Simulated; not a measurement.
Adsorption energy and surface dipole of F on the 1x1 (0001) surface of TiB2 (cut with top plane Ti), one in a 2x2 cell, started at the site 'over B at depth 1.5 Å', worked from the runs' numbers; total energies count from the potentials' own zero.

Level of theory: RPBE, at the PBE geometry (plane waves to 420 eV, PAW).

Model: 41-atom slab, 9.6 Å thick at the start under the adsorbate (thin: gaps and levels are the slab's own), 5x5x1 mesh, Fermi-Dirac 0.1 eV, dipole correction, single point; on the structure that PBE left under its start's symmetry; no spin, no spin-orbit, no U, no dispersion correction. At the end it is bonded to 3 Ti. In PBE it is, or lies within 0.03 eV of, the lowest of the starts that converged; the order may differ at this level.

```json
[
 {"quantity": "slab with the adsorbate", "value": "-44674.854 eV"},
 {"quantity": "clean slab, same cell and mesh", "value": "-43861.910 eV"},
 {"quantity": "reference, ½ F2(g)", "value": "-807.793 eV"},
 {"quantity": "area of the cell", "value": "31.85 Å²"},
 {"quantity": "change of the step from the bottom to the top vacuum level", "value": "-0.324 eV"}
]
```

**Question.** What is the adsorption energy against this reference?

**Answer.** E(slab + adsorbate) − E(slab) − E(reference) = -5.15 eV, so in this state the adsorbate is more stable than in the reference, at a coverage of 3.14 a nm².

**Question.** What dipole does adsorption add to the slab along the outward normal (Helmholtz relation, ε₀ = 0.005526 e/(V·Å))?

**Answer.** p = −ε₀·A·ΔV = 0.057 e·Å = 0.27 D; its positive end points to the vacuum, which lowers the vacuum level.
